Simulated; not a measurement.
# Enthalpy of formation of SiO2 (model structure, started from the 3R-MoS2 type, R3m, No. 160, 3 atoms in the cell) at several levels of theory

No measured value is used here.

```tsv
level (code)	value (eV/atom)
PBE	-1.710
PBEsol	-1.862
PBE-D3(BJ)	-1.776
```

Each level is taken at its own relaxed cell. The program's density-functional and Hartree–Fock values are scalar-relativistic unless marked +SOC, with PAW data made under PBE.

A model structure was made by putting elements into a prototype or built by hand; it is no filed structure, need not be a known phase, and can be a saddle point held by its symmetry.

The program is a quantum-chemistry and plane-wave code.
